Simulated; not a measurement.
Consider C in the graphite type structure (space group P6_3/mmc, No. 194; a = 2.465 Å, c = 6.729 Å; layered, stacked along the Cartesian z axis). Axes: x lies along a and z along c of the hexagonal cell.

Level of theory: DFT with PBE-D3(BJ), PAW potentials and a 420 eV plane-wave cutoff, no spin-orbit coupling, earlier PAW set.

Strains are applied to the cell and any free atomic positions relax; under biaxial strain the out-of-plane vector relaxes too.

One change was made to it. Results:

```csv
quantity,base,after
"pressure (mean of the normal stresses, compression positive)",0.0 GPa,0.0 GPa
shortest interatomic distance,1.423 Å,1.423 Å
```

Which of these changes matches the shifts?
(A) uniaxial strain ε_zz = +0.28 %
(B) biaxial strain +2.26 %, plane normal [001], relaxed out of plane
(C) isotropic strain −5.16 %
(D) strain tensor (xx, yy, zz, yz, xz, xy) = (+0.95, −0.08, −0.92, +0.24, +1.36, −0.02) %
(E) isotropic strain −1.35 %

A, uniaxial strain ε_zz = +0.28 %. For comparison, the pressure in the other runs: biaxial strain +2.26 %, plane normal [001], relaxed out of plane gives -17.4 GPa; isotropic strain −5.16 % gives 61.1 GPa; isotropic strain −1.35 % gives 13.0 GPa; strain tensor (xx, yy, zz, yz, xz, xy) = (+0.95, −0.08, −0.92, +0.24, +1.36, −0.02) % gives -3.7 GPa.

The mesh was chosen for an insulator and is coarse for the gapless case. Whether these cells are dynamically stable was not tested.
